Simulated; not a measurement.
**Response to strain in PbTiO3**

Base system: PbTiO3 in the cubic perovskite structure (space group Pm-3m, No. 221; a = 3.919 Å). Axes: x, y, z lie along the cube axes.

Strains are applied to the cell and any free atomic positions relax; under biaxial strain the out-of-plane vector relaxes too; under stress the whole cell relaxes.

The values are results of PBEsol (PAW, spin-orbit coupling left out), not measurements.

Notes on the quantities. pressure: mean of the normal stresses, compression positive. gap character: "direct" includes near-ties, where the direct gap is only a few meV above the smallest gap. So it is in the base, whose smallest gap is indirect, X → Γ (1.571 eV), with the direct gap at X at 1.575 eV: the lowest empty band is almost flat from Γ to X.

| case | pressure | shortest interatomic distance | gap character |
|---|---|---|---|
| base | 0.1 kbar | 1.960 Å | direct at X |
| biaxial strain −3.61 %, plane normal [001], relaxed out of plane | 100.7 kbar | 1.889 Å | indirect, X → Γ |
| biaxial strain −2.78 %, plane normal [110], relaxed out of plane | 73.0 kbar | 1.905 Å | direct at Z |
| isotropic strain −2.62 % | 181.2 kbar | 1.908 Å | direct at X |
| uniaxial strain ε_xx = −2.48 % | … | 1.911 Å | indirect, Z → Γ |
| uniaxial strain ε_yy = +0.78 % | -14.3 kbar | 1.960 Å | indirect, X → Γ |
| uniaxial strain ε_zz = −0.68 % | 13.4 kbar | 1.946 Å | direct at Z |
| tensor shear ε_yz = +0.60 % | 0.2 kbar | 1.960 Å | indirect, S → Γ |
| uniaxial stress, 5 GPa tension along x | – | … | indirect, X → Γ |

What belongs in the blanks?


- uniaxial strain ε_xx = −2.48 %, pressure: 52.5 kbar
- uniaxial stress, 5 GPa tension along x, shortest interatomic distance: 1.947 Å

Spin-orbit coupling, missing from the scalar runs, can matter with Pb. Stability under load was not tested beyond the relaxation. The final runs are not spin-polarised. Many cubic perovskites are stable only at high temperature; tilts and polar distortions were not tested. This is not the structure that PbTiO3 has at room temperature and ambient pressure. Labels are those of the standard path for the cell's own space group.
